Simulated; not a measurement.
# V_S (monolayer 1H MoS2 host)

Level of theory: PBE, PAW (plane waves to 420 eV). Details: 48-site cell; 3×3×1 Γ-centred k-points; start: the S site; finite-size errors of tenths of an eV.

Neighbours after relaxation, in Å: of the emptied site: Mo 2.42, Mo 2.42, Mo 2.42.

Formation energies E_f are those of the neutral cell. Chemical conditions: Mo-rich (Δμ(S) = -1.35 eV; only phases computed here count, gases as isolated molecules at 0 K); S-rich (Δμ(S) = 0.00 eV; only phases computed here count, gases as isolated molecules at 0 K). Reference phases: S: S8 molecule in a box.

```tsv
charge	moment (μB)	point group	largest move off a lattice site (Å)	E_f, Mo-rich (eV)	E_f, S-rich (eV)
0	not spin-polarised	C3v	0.09	1.34	2.68
```

Point groups are those of the whole cell at tolerances of 0.03 and 0.1 Å ("near" where only the looser one holds); none is given for unsettled states.

All states together cost around 40 core-minutes (rough).
